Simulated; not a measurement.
# Several settings converged on VSe₂ (P3m1, 3 atoms in the cell)

```yaml
crystal:
  lattice:
    - [3.40918, 0.00000, 0.00000]
    - [-1.70459, 2.95244, 0.00000]
    - [0.00000, 0.00000, 6.31796]
  atoms:
    - { symbol: V, position: [0.00000, 0.00000, 0.00791], spin: 2.0 }
    - { symbol: Se, position: [0.66667, 0.33333, 0.75873] }
    - { symbol: Se, position: [0.33333, 0.66667, 0.24127] }
```
(The spins are starting values, not results.)

Base method: LDA (PW92), default PAW files made with PBE (plane waves).

Base settings: basis.ecutwfc = 420 eV; kpoints.mp_grid.grid = 8 8 3; hamiltonian.xc = lda; hamiltonian.pseudopotentials = {kind: paw} (the program's default PAW files); magnetization.spin_polarized = true; scf.occupations.method = gaussian; scf.occupations.width = 0.1 eV.

The count of work is k-points × plane waves × bands × iterations; it is no time. Core times come from one kind of shared machine, to one figure; runs under 30 s give none.

**The cutoff for other potential files**

Level: DFT, LDA (PW92), plane waves, harder PAW files (source: dft) made with PBE.

In this ladder: hamiltonian.pseudopotentials = {kind: paw, source: dft}.

The second cell is the first with its lattice scaled by 0.98.

The mesh stays at the base's, so the ladder's end is converged at best in this setting alone.

The first pressure column holds the program's estimate of the finite-basis (Pulay) stress, which hides part of the cutoff error; the other is without it.

Only quantities that move along the ladder and can be compared are tabulated.

```csv
basis.ecutwfc,free energy less the last step's (meV/atom),energy of the compressed cell less the first (meV/atom),pressure (GPa),pressure without the Pulay estimate (GPa),largest difference of a force vector from the last step's (eV/Å),count of work / last,core time / last (rough)
380 eV,2296.79,-22.36,-4.95,-88.37,0.035,0.12,–
460 eV,536.78,-34.70,-6.87,-29.12,0.030,0.14,–
590 eV,45.36,-30.59,-6.36,-8.99,0.001,0.21,–
715 eV,3.15,-30.22,-6.30,-6.55,0.000,0.28,–
840 eV,0.33,-30.27,-6.30,-6.32,0.000,0.35,–
1010 eV,0.14,-30.27,-6.30,-6.30,0.000,0.47,0.5
1260 eV,0.08,-30.27,-6.30,-6.30,0.000,0.70,0.4
1680 eV,0.00,-30.27,-6.30,-6.30,0.000,1.0,1
```

Coarsest basis.ecutwfc that holds the pressure without the Pulay estimate within 0.2 GPa of the last step, with all finer ones: 840 eV, at 0.35 of the last step's count of work; the step before is off by 0.25 GPa.

Coarsest basis.ecutwfc that holds the free energy within 0.5 meV/atom of the last step, with all finer ones: 840 eV, at 0.35 of the last step's count of work; the step before is off by 3.1 meV/atom.

Coarsest basis.ecutwfc that holds the forces within 0.01 eV/Å of the last step, with all finer ones: 590 eV, at 0.21 of the last step's count of work; the step before is off by 0.030 eV/Å.

The energy difference between the two cells stays within 1 meV/atom of the last step's from 590 eV on, the total only from 840 eV on: much of the error is common to both cells and cancels.

At the lowest cutoff the pressure without the Pulay estimate lies 82.1 GPa under the last step's, the usual sign of Pulay stress in an incomplete plane-wave basis.

**The density cutoff**

The mesh stays at the base's, so the ladder's end is converged at best in this setting alone.

Only quantities that move along the ladder and can be compared are tabulated.

```csv
basis.ecutrho_ratio,free energy less the last step's (meV/atom),pressure (GPa)
2,-3.40,-6.12
3,-0.03,-6.31
4,-0.01,-6.31
5,0.00,-6.31
6,0.00,-6.31
8,0.00,-6.31
10,0.00,-6.31
12,0.00,-6.31
16,0.00,-6.31
```

Coarsest basis.ecutrho_ratio that holds the pressure within 0.1 GPa of the last step, with all finer ones: 3; the step before is off by 0.18 GPa.

Coarsest basis.ecutrho_ratio that holds the free energy within 2 meV/atom of the last step, with all finer ones: 3; the step before is off by 3.4 meV/atom.

**The relaxed cell against the cutoff**

On VSe₂ (P-3m1, 3 atoms in the cell): atoms on their sites.

In this ladder: relax = cell and atoms.

The mesh stays at the base's, so the ladder's end is converged at best in this setting alone.

Only quantities that move along the ladder and can be compared are tabulated.

| basis.ecutwfc | relaxed volume (Å³/atom) | relaxation steps | core time / last (rough) |
|---|---|---|---|
| 210 eV | 18.136 | 92 | 3 |
| 250 eV | 17.949 | 92 | 2 |
| 295 eV | 18.160 | 24 | 0.9 |
| 355 eV | 18.157 | 11 | 0.6 |
| 420 eV | 18.145 | 8 | 0.4 |
| 505 eV | 18.169 | 6 | 0.4 |
| 630 eV | 18.168 | 6 | 0.4 |
| 840 eV | 18.167 | 6 | 1 |

Coarsest basis.ecutwfc that holds the relaxed volume within 0.018 Å³/atom of the last step, with all finer ones: 505 eV, at about 0.4 of the last step's time; the step before is off by 0.021 Å³/atom.

On the base run: the starting cell comes from a database of computed structures (which also holds hypothetical and non-ambient phases and stackings), without a prior relaxation at this level. Its lattice was rescaled by up to half a per cent. One atom was moved a little off its site on purpose. With one magnetic atom in the cell only a parallel order is possible. Without a gap this mesh is coarse (it stands for a supercell whose shortest vector is 19 Å).

Keys are those of the program.
